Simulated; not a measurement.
The parent structure is Cu$_{3}$N (space group Pm-3m, No. 221; a = 3.765 Å).

Structures relaxed with the program, PBEsol, PAW, cutoff 420 eV, no spin-orbit coupling.

Base:

Simulated powder pattern, Mo Kα, λ = 0.71073 Å (kinematic, ideal powder, no thermal factors, no anomalous dispersion; the 10 strongest lines at most, above 2 %, up to 2θ = 40°):

```json
[
 {"2θ (°)": "10.83", "I/Imax (%)": "58", "hkl": "(100)"},
 {"2θ (°)": "15.34", "I/Imax (%)": "21", "hkl": "(110)"},
 {"2θ (°)": "18.82", "I/Imax (%)": "100", "hkl": "(111)"},
 {"2θ (°)": "21.76", "I/Imax (%)": "62", "hkl": "(200)"},
 {"2θ (°)": "24.37", "I/Imax (%)": "24", "hkl": "(210)"},
 {"2θ (°)": "26.74", "I/Imax (%)": "9.3", "hkl": "(211)"},
 {"2θ (°)": "30.97", "I/Imax (%)": "39", "hkl": "(220)"},
 {"2θ (°)": "32.90", "I/Imax (%)": "10", "hkl": "(221)"},
 {"2θ (°)": "36.49", "I/Imax (%)": "35", "hkl": "(311)"},
 {"2θ (°)": "38.17", "I/Imax (%)": "12", "hkl": "(222)"}
]
```

After one change:

Simulated powder pattern, Mo Kα, λ = 0.71073 Å (kinematic, ideal powder, no thermal factors, no anomalous dispersion; the 10 strongest lines at most, above 2 %, up to 2θ = 40°):

| 2θ (°) | I/Imax (%) |
|---|---|
| 11.03 | 58 |
| 15.63 | 21 |
| 19.17 | 100 |
| 22.17 | 62 |
| 24.82 | 23 |
| 27.24 | 9.2 |
| 31.55 | 38 |
| 33.52 | 10 |
| 37.18 | 35 |
| 38.90 | 12 |

**Question.** Name the change that was made.
(A) isotropic strain −0.60 %
(B) isotropic strain −1.20 %
(C) isotropic strain −3.00 %
(D) isotropic strain −1.80 %

**Answer.** D, isotropic strain −1.80 %. Its volume per atom is 12.63 Å³ against 13.34 Å³, and its space group is Pm-3m (No. 221).

Stability against distortions was not tested. All final runs are without spin polarisation.
